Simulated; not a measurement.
Given:

```
LiNbO3
1.0
    2.55601     1.47571     4.60143
   -2.55601     1.47571     4.60143
    0.00000    -2.95143     4.60143
Li Nb O
2 2 6
Direct
  0.28107   0.28107   0.28107
  0.78107   0.78107   0.78107
  0.99902   0.99902   0.99902
  0.49902   0.49902   0.49902
  0.10310   0.36625   0.71766
  0.71766   0.10310   0.36625
  0.36625   0.71766   0.10310
  0.21766   0.86625   0.60310
  0.86625   0.60310   0.21766
  0.60310   0.21766   0.86625
```

No spin polarisation.

All numbers come from PBE (plane waves to 420 eV, PAW, scalar-relativistic without spin-orbit coupling). Γ-centred 8×8×8 mesh, Fermi–Dirac width 0.05 eV.

Q: What pressure (mean of the normal stresses, compression positive) does the calculation give?

A: 5.31 GPa.

Q: What is the computed space group?

A: R3c (No. 161).

The cells carry an imposed strain or load. Whether these cells are dynamically stable was not tested. The cell was made from LiNbO$_{3}$ (space group R3c, No. 161) by this change: isotropic strain −1.50 %.

The program is an electronic-structure code.
